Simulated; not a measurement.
Functionals compared on SiH3 on the 1x1 (111) surface of fcc Au (the real clean face reconstructs), one in a 2x2 cell, started at the site 'hollow Au-Au-Au over Au at depth 2.4 Å', in the program (plane waves, PAW). The structure was relaxed with PBE; the other rows are single points on it, each with its references at the same level. Cutoff 420 eV (500 eV for r2SCAN).

Set-up: 20 atoms, 7.2 Å thick at the start under the adsorbate (thin: gaps and levels are the slab's own); mesh 6x6x1; 0.1 eV smearing; dipole correction on; 8 atoms held, the rest relaxed; held to the start's symmetry, so lower structures may exist; spin-polarised, no spin-orbit, no U, no dispersion correction. The starting moment vanished. At the end it is bonded to 3 Au. In PBE this state lies 0.10 eV over the lowest of the starts that converged ('top Au'). These notes are the PBE run's. r2SCAN: The program's check for a lower electronic state was not made. Adsorption energies are against SiH4(g) − ½ H2(g). A negative adsorption energy means that the adsorbate is more stable on the surface than in its reference.

```json
[
 {"functional": "PBE", "adsorption energy (eV)": "-0.05", "work function of the top face (eV)": "4.81", "change of the work function (eV)": "-0.31", "magnetic moment of the cell (μB)": "0.00", "rough cost of the single point": "–"},
 {"functional": "RPBE", "adsorption energy (eV)": "…", "work function of the top face (eV)": "…", "change of the work function (eV)": "…", "magnetic moment of the cell (μB)": "0.00", "rough cost of the single point": "very roughly 5 core-minutes"},
 {"functional": "r2SCAN", "adsorption energy (eV)": "-0.16", "work function of the top face (eV)": "4.86", "change of the work function (eV)": "-0.28", "magnetic moment of the cell (μB)": "0.00", "rough cost of the single point": "roughly 11 core-minutes"}
]
```

### Question
Fill in the missing entries.

### Answer

- RPBE, adsorption energy (eV): 0.27
- RPBE, work function of the top face (eV): 4.74
- RPBE, change of the work function (eV): -0.21

The program is an electronic-structure code.
